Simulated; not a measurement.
A computed series for CsSnI3: response to strain

Base system: CsSnI3 in the cubic perovskite structure (space group Pm-3m, No. 221; a = 6.0305 Å).

Strains are applied to the cell and any free atomic positions relax.

Computed with LDA, scalar-relativistic without spin-orbit coupling.

Notes on the quantities. energy relative to the base: free energy F.

```csv
isotropic strain (%),energy relative to the base (meV/atom)
0,0.0
0.6,0.9
1.8,?
2.4,13.7
3,21.0
```

Problem. Fit ΔE = Aε² + Bε³ (ε in %) to the rows shown and predict the withheld row.

Solution. Least squares on the printed values gives A = 2.56 and B = -0.075 meV/atom (largest residual 0.0 meV/atom); this predicts 7.9 meV/atom, and the run gives 7.9 meV/atom, in agreement.

No phonon test of stability was made. All final runs are without spin polarisation. Many cubic perovskites are stable only at high temperature; tilts and polar distortions were not tested.
